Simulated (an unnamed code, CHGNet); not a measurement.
For ScCl3 (R-3, No. 148), the machine-learned potential CHGNet-r²SCAN (trained on r²SCAN data) gives:

```
Quantity                           Value
------------------------------  --------
equilibrium lattice constant a   6.357 Å
c axis length                   18.238 Å
```

Question: What does r²SCAN+rVV10 (PAW; the unnamed code) give for the same quantities?

Answer: 
- lattice constant a: 6.347 Å (shrinks by 0.2 %)
- lattice parameter c: 17.581 Å (shrinks by 3.6 %)

Changes are worked out from the printed values.

Unless a cell is named, each level is at its own relaxed cell (CHGNet-r²SCAN 26.60, r²SCAN+rVV10 25.56 Å³/atom).

The unnamed code's density-functional and Hartree–Fock values are scalar-relativistic unless marked +SOC, with PAW data made under PBE.
